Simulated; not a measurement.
Start from CdSe in the zinc blende structure (space group F-43m, No. 216; a = 6.1964 Å). Axes: x, y, z lie along the cube axes.

All numbers come from PBE (PAW, no spin-orbit coupling).

For the base:

```
Item                                Result
---------------------  -------------------
Valence-band top at Γ  0.00, 0.00, 0.00 eV
```

Perturbation: biaxial strain −0.42 %, plane normal [111], relaxed out of plane (Cartesian); in-plane vectors clamped, the third vector and the atoms free.

Question: What happens to the valence-band top at Γ, in-plane stress and out-of-plane strain?

Answer: The valence-band top at Γ (three highest levels, from the VBM) becomes 0.00, 0.00, -0.03 eV (base: 0.00, 0.00, 0.00 eV); the mean in-plane stress (compression positive) comes out as +0.3 GPa; the out-of-plane strain comes out as +0.33 %.

The levels and masses belong to the bands next to the band gap. No phonon test of stability was made.
